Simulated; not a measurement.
Consider HgS (space group P3_221, No. 154; made of chains).

```cif
data_Hg3S3
_chemical_formula_sum 'Hg3 S3'
_space_group_name_H-M_alt 'P3221'
_space_group_IT_number 154
_space_group_name_Hall 'P 32 2"'
_cell_length_a 4.13867
_cell_length_b 4.13867
_cell_length_c 9.40786
_cell_angle_alpha 90.000
_cell_angle_beta 90.000
_cell_angle_gamma 120.000
loop_
_atom_site_label
_atom_site_type_symbol
_atom_site_symmetry_multiplicity
_atom_site_Wyckoff_symbol
_atom_site_fract_x
_atom_site_fract_y
_atom_site_fract_z
_atom_site_occupancy
Hg1 Hg 3 a 0.28991 0.28991 0.00000 1
S1 S 3 b 0.50015 0.50015 0.50000 1
```

The other end (x = 1) is HgO (space group P3_221, No. 154; a model cell, its experimental status unchecked; made of chains): 16.48 Å³/atom, gap 1.44 eV; this end may not be an ambient phase.

Method: PBEsol/PAW, no SOC.

One thing is altered: a fraction x = 0.333 of the S sites is given to O, ordered in a cell of 6 atoms (starting symmetry C2) and fully relaxed.

Tabulated Pauling electronegativity and covalent radius: S 2.58, 1.05 Å; O 3.44, 0.66 Å.

Starting cell:

```
Hg3S2O
1.0
   -2.00007    -3.46422     0.00000
   -2.00007     3.46422     0.00000
    0.00000     0.00000    -9.09295
Hg O S
3 1 2
Direct
  0.28991   0.28991   0.33333
  0.00000   0.71009   0.66667
  0.71009   0.00000   0.00000
  0.50015   0.50015   0.83333
  0.00000   0.49985   0.16667
  0.49985   0.00000   0.50000
```

Q: What happens to the mixing energy?

A: The mixing energy is +16 meV/atom (against an end that may be hypothetical).

Q: Estimate the effect on the mean first-shell distances.

A: The mean first-shell distances comes out as S–Hg 2.369 Å (end compound 2.387 Å), O–Hg 2.035 Å (end compound 2.028 Å).

These are small ordered cells, not random alloys; other orderings at the same x differ. Spin-orbit coupling, missing from the scalar runs, can matter with Hg. Stability against distortions was not tested. No dispersion term is included in the PBEsol runs.
